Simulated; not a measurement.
Here is the system:

```xyz
4
Lattice="2.9247 0.0000 0.0000 0.0000 3.2922 0.0000 0.0000 0.0000 4.6841" Properties=species:S:1:pos:R:3 pbc="T T T"
Si     0.0000     0.0000     0.7392
Si     1.4624     1.6461     3.9449
Ni     0.0000     0.0000     3.0777
Ni     1.4624     1.6461     1.6065
```

Level of theory: PBEsol, DFPT electron-phonon coupling, linearised Boltzmann equation (plane waves, PAW, scalar-relativistic). Cell: relaxed with this functional, without spin-orbit coupling.

Predict the intrinsic resistivity at 300 K.

11.0 (x), 10.6 (y), 6.9 (z) μΩ·cm.

And the electrons' mean free path at that temperature?

13.8 (x), 15.8 (y), 17.4 (z) nm, weighted by the current that each state carries. Wires not much wider than this gain resistivity from their walls.

A metal at this level (no band gap). Only scattering by harmonic phonons is included (no impurities, grain boundaries, electron-electron scattering or thermal expansion). Spin-orbit coupling is left out. Halving the electron mesh (28x24x20) moves the resistivity by up to 7 % at 300 K, the mean free path by up to 8 %. Smearing 0.20 eV; phonons on a 5x4x3 q mesh, which this run doesn't test.

NiSi (Pmmn) is not the form stable at room temperature and pressure; it is a metastable, high-pressure, high- or low-temperature or hypothetical form. Treated as nonmagnetic (a ferromagnetic start lost its moment, other orders weren't tried): NiSi (Pmmn).
